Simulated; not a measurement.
Here is the system:

```
CELL_PARAMETERS angstrom
      3.27111     0.00000     0.00000
      0.00000    12.96215     0.00000
      0.00000     0.00000     5.66479
ATOMIC_POSITIONS crystal
  Mo 0.50000 0.00000 0.16683
  Mo 0.00000 0.00000 0.66622
  Mo 0.00000 0.50000 0.32702
  Mo 0.50000 0.50000 0.84008
  S  0.50000 0.38158 0.16727
  Se 0.00000 0.37207 0.66628
  Se 0.00000 0.87108 0.33284
  Se 0.50000 0.87136 0.83354
  Se 0.00000 0.12892 0.33284
  Se 0.50000 0.12864 0.83354
  S  0.50000 0.61842 0.16727
  Se 0.00000 0.62793 0.66628
```

No spin polarisation.

All numbers come from r2SCAN+rVV10 (PAW; 500 eV plane waves; no spin-orbit coupling). Settings: 10×3×6 k-points, 0.05 eV Fermi–Dirac smearing.

Estimate the valence-band top at Γ (three highest levels, from the VBM).

0.00, -0.99, -1.01 eV.

What band gap does the calculation give?

0.87 eV.

What is the computed gap character (in this cell's own zone, which can be folded)?

Indirect, Γ → Γ–X (75 % along).

Each cell is one ordered arrangement of few atoms, which overstates ordering effects compared with a random alloy. No phonon test of stability was made. The cell was made from MoSe2 by this change: x(S) = 0.25, 12 atoms, Pmm2.
